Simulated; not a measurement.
# Convergence series on ZnSnO3 (R3c, 10 atoms in the cell)

```yaml
crystal:
  lattice:
    - [2.74046, 1.58220, 4.85670]
    - [-2.74046, 1.58220, 4.85670]
    - [0.00000, -3.16441, 4.85670]
  atoms:
    - { symbol: Zn, position: [0.28407, 0.28407, 0.28407] }
    - { symbol: Zn, position: [0.78407, 0.78407, 0.78407] }
    - { symbol: Sn, position: [0.00184, 0.00184, 0.00184] }
    - { symbol: Sn, position: [0.50184, 0.50184, 0.50184] }
    - { symbol: O, position: [0.89277, 0.21281, 0.60710] }
    - { symbol: O, position: [0.60710, 0.89277, 0.21281] }
    - { symbol: O, position: [0.21281, 0.60710, 0.89277] }
    - { symbol: O, position: [0.10710, 0.71281, 0.39277] }
    - { symbol: O, position: [0.71281, 0.39277, 0.10710] }
    - { symbol: O, position: [0.39277, 0.10710, 0.71281] }
```

Method: HSE06, PAW files made with PBE (plane waves).

The starting cell comes from a database of computed structures (which also holds hypothetical and non-ambient phases and stackings), without a prior relaxation at this level. Its lattice was rescaled by a random factor within 2.5 % of one. In the base run, with a pressure of about -19 GPa the cell is away from its equilibrium volume at this level. The program's pressure includes its estimate of the finite-basis (Pulay) stress.

Held fixed: basis.ecutwfc = 30.9 Ry; hamiltonian.xc = hse06; hamiltonian.pseudopotentials = {kind: paw} (the program's default PAW files); scf.occupations.method = fixed.

ΔF is the free energy per atom less that of the last row (4 4 4).

The series runs over kpoints.mp_grid.grid = 1 1 1; 2 2 2; 3 3 3; 4 4 4.

Q: From which setting on does the gap on the mesh stay within 0.02 eV of the last one?

A: From kpoints.mp_grid.grid = 3 3 3 on; the one before it is off by 0.034 eV. Only the last setting checks this, so the series should go further.

Q: From which setting on does the energy stay within 1 meV/atom of the last one?

A: From kpoints.mp_grid.grid = 3 3 3 on; the one before it is off by 10 meV/atom. Only the last setting checks this, so the series should go further.

```csv
kpoints.mp_grid.grid,ΔF (meV/atom),pressure (GPa),largest force (eV/Å),gap on the mesh (eV),k-points,iterations
1 1 1,234.0,-19.49,0.333,2.348,1,22
2 2 2,10.1,-18.82,0.309,2.171,4,18
3 3 3,0.75,-18.65,0.307,2.142,6,19
4 4 4,0.00,-18.62,0.306,2.137,13,19
```

The gap is read on the k-point mesh of the run and can differ from the gap over the whole zone at this level.

Keys are those of the program.
